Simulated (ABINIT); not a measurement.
## Input and output of a self-consistent single point for Mo2SeS3 (P3m1, 6 atoms in the cell) (ABINIT)

Method: PBEsol, norm-conserving pseudopotentials (PseudoDojo nc-sr-04 PBEsol standard) (plane waves; ABINIT 10.0.3).

The input file:

```
# Mo2SeS3, PseudoDojo nc-sr-04 PBEsol standard
pp_dirpath "./"
pseudos "Mo.upf, Se.upf, S.upf"
acell 3.2172798781 3.2172798781 13.0915700000 Angstrom
rprim
         1.0000000000    0.0000000088    0.0000000000
        -0.5000000076    0.8660253994    0.0000000000
         0.0000000000    0.0000000000    1.0000000000
natom 6
ntypat 3
znucl 42 34 16
typat 1 1 2 3 3 3
xcart
        -0.0000000309    3.5101613702   18.4982053624
         0.0000000000    0.0000000000    6.3513671731
        -0.0000000309    3.5101613702    3.1337501648
         0.0000000000    0.0000000000   21.4107845596
         0.0000000000    0.0000000000   15.5838944015
        -0.0000000309    3.5101613702    9.2409386522
ecut 86 Ry
occopt 1
nband 33
kptopt 1
ngkpt 7 7 1
nshiftk 1
shiftk 0 0 0
nstep 100
tolvrs 1.0e-11
diemac 12
prtwf 0
prtden 0
```

Output (repeated stretches shortened):

```
 Symmetries : space group P3 m 1 (#156); Bravais hP (primitive hexag.)

 -outvars: echo values of preprocessed input variables --------
            acell      6.0797778625E+00  6.0797778625E+00  2.4739481950E+01 Bohr
           diemac      1.20000000E+01
             ecut      4.30000000E+01 Hartree
              ixc     -116133
         kptrlatt        7    0    0      0    7    0      0    0    1
          kptrlen      2.47394819E+01
            natom           6
            nband          33
            ngfft          36      36     150
             nkpt           8
            nstep         100
             nsym           6
           ntypat           3
            rprim      1.0000000000E+00  8.8000000000E-09  0.0000000000E+00
                      -5.0000000760E-01  8.6602539940E-01  0.0000000000E+00
                       0.0000000000E+00  0.0000000000E+00  1.0000000000E+00
          spgroup         156
           tolvrs      1.00000000E-11
            typat      1  1  2  3  3  3
             xred      3.3333333186E-01  6.6666666375E-01  7.4771999673E-01
                      -1.4746888155E-09 -2.9178659489E-09  2.5672999888E-01
                       3.3333333186E-01  6.6666666375E-01  1.2666999944E-01
                      -1.4746888155E-09 -2.9178659489E-09  8.6544999622E-01
                      -1.4746888155E-09 -2.9178659489E-09  6.2991999725E-01
                       3.3333333186E-01  6.6666666375E-01  3.7352999837E-01
            znucl       42.00000   34.00000   16.00000

== DATASET  1 ==================================================================

 Real(R)+Recip(G) space primitive vectors, cartesian coordinates (Bohr,Bohr^-1):
 R(1)=  6.0797779  0.0000001  0.0000000  G(1)=  0.1644797  0.0949624  0.0000000
 R(2)= -3.0398890  5.2652421  0.0000000  G(2)= -0.0000000  0.1899248  0.0000000
 R(3)=  0.0000000  0.0000000 24.7394819  G(3)=  0.0000000  0.0000000  0.0404212
 Unit cell volume ucvol=  7.9194798E+02 bohr^3
 Angles (23,13,12)=  9.00000000E+01  9.00000000E+01  1.20000000E+02 degrees

 getcut: wavevector=  0.0000  0.0000  0.0000  ngfft=  36  36 150
         ecut(hartree)=     43.000   => boxcut(ratio)=   2.00593

12 -116133 2 -1 1640                          pspcod,pspxc,lmax,lloc,mmax
     nproj     2     2     2

12 -116133 2 -1 1198                          pspcod,pspxc,lmax,lloc,mmax
     nproj     2     2     2

12 -116133 2 -1 1146                          pspcod,pspxc,lmax,lloc,mmax
     nproj     2     2     2

   5.40848420E+03                                ecore*ucvol(ha*bohr**3)

_setup2: Arith. and geom. avg. npw (full set) are   10667.163   10667.129

--- !BeginCycle
solver: {iscf: 7, nstep: 100, nline: 4, wfoptalg: 0, }
tolerances: {tolvrs: 1.00E-11, }
...

     iter   Etot(hartree)      deltaE(h)  residm     vres2
 ETOT  1  -291.98205824454    -2.920E+02 1.970E+00 9.139E+03
 ETOT  2  -292.80665177542    -8.246E-01 3.898E-02 6.139E+04
 ETOT  3  -294.87373894515    -2.067E+00 2.201E-02 5.858E+02
 ETOT  4  -294.89560653450    -2.187E-02 9.420E-03 4.252E+02
 ETOT  5  -294.90492397429    -9.317E-03 3.105E-03 5.113E+01
 ETOT  6  -294.90777443742    -2.850E-03 4.234E-03 6.876E+01
   [... 17 lines left out ...]
 ETOT 24  -294.90865839288     3.411E-13 6.141E-04 5.356E-11
 ETOT 25  -294.90865839288     4.036E-12 1.202E-03 4.504E-11
 ETOT 26  -294.90865839288    -1.307E-12 4.267E-04 1.718E-11
 ETOT 27  -294.90865839288     2.785E-12 7.877E-04 1.022E-11
 ETOT 28  -294.90865839288    -1.592E-12 2.810E-04 1.980E-12

 At SCF step   28       vres2   =  1.98E-12 < tolvrs=  1.00E-11 =>converged.

 Cartesian components of stress tensor (hartree/bohr^3)
  sigma(1 1)=  1.30500371E-04  sigma(3 2)=  0.00000000E+00
  sigma(2 2)=  1.30500371E-04  sigma(3 1)=  0.00000000E+00
  sigma(3 3)=  4.58744283E-05  sigma(2 1)= -2.12511745E-13

 ----iterations are completed or convergence reached----

 reduced coordinates (array xred) for    6 atoms
       0.333333331859      0.666666663749      0.747719996731
      -0.000000001475     -0.000000002918      0.256729998876
       0.333333331859      0.666666663749      0.126669999444
      -0.000000001475     -0.000000002918      0.865449996217
      -0.000000001475     -0.000000002918      0.629919997246
       0.333333331859      0.666666663749      0.373529998367
 cartesian forces (eV/Angstrom) at end:
    1     -0.00000000000000    -0.00000000000000     0.00645844737536
    2     -0.00000000000000    -0.00000000000000     0.03070081297342
    3     -0.00000000000000    -0.00000000000000     0.11883305043006
    4     -0.00000000000000    -0.00000000000000    -0.13590778693896
    5     -0.00000000000000    -0.00000000000000     0.13428784444262
    6     -0.00000000000000    -0.00000000000000    -0.15437236828249
 frms,max,avg= 6.4739017E-02 1.5437237E-01   0.000E+00  0.000E+00  9.410E-06 e/A
 length scales=  6.079777862453  6.079777862453 24.739481949502 bohr
              =  3.217279878100  3.217279878100 13.091570000000 angstroms
 Fermi (or HOMO) energy (hartree) =   0.27235   Average Vxc (hartree)=  -0.39741
 Eigenvalues (hartree) for nkpt=   8  k points:
 kpt#   1, nband= 33, wtk=  0.02041, kpt=  0.0000  0.0000  0.0000 (reduced coord)
  -1.98778   -1.97294   -1.48584   -1.48584   -1.48394   -1.48394   -1.48326   -1.03787
  -1.03147   -1.03147   -1.02468   -1.01630   -1.01630   -0.27093   -0.26584   -0.22310
  -0.21461    0.03296    0.06069    0.14644    0.14644    0.15775    0.16777    0.16777
   0.18755    0.18755    0.21538    0.21538    0.21941    0.24097    0.27235    0.34551
   0.34749
 prteigrs : prtvol=0 or 1, do not print more k-points.

--- !EnergyTerms
comment             : Components of total free energy in Hartree
kinetic             :  1.34402076440086E+02
hartree             :  1.16816069687692E+02
xc                  : -5.39415623204630E+01
Ewald energy        : -1.45724529244274E+02
psp_core            :  6.82934274382214E+00
local_psp           : -3.22455895864599E+02
non_local_psp       : -3.08341598351405E+01
total_energy        : -2.94908658392877E+02
total_energy_eV     : -8.02487270716619E+03
band_energy         : -3.26492369142288E+01
...

-Cartesian components of stress tensor (GPa)         [Pressure= -3.0095E+00 GPa]
- sigma(1 1)=  3.83945282E+00  sigma(3 2)=  0.00000000E+00
- sigma(2 2)=  3.83945281E+00  sigma(3 1)=  0.00000000E+00
- sigma(3 3)=  1.34967205E+00  sigma(2 1)= -6.25231033E-09

 Calculation completed.
```

The run converged in 28 iterations.

The starting cell comes from a database of computed structures (which also holds hypothetical and non-ambient phases and stackings), without a prior relaxation at this level. With a pressure of about -3 GPa the cell is away from its equilibrium volume at this level.

Cost on one core of a shared machine: roughly 10 min.
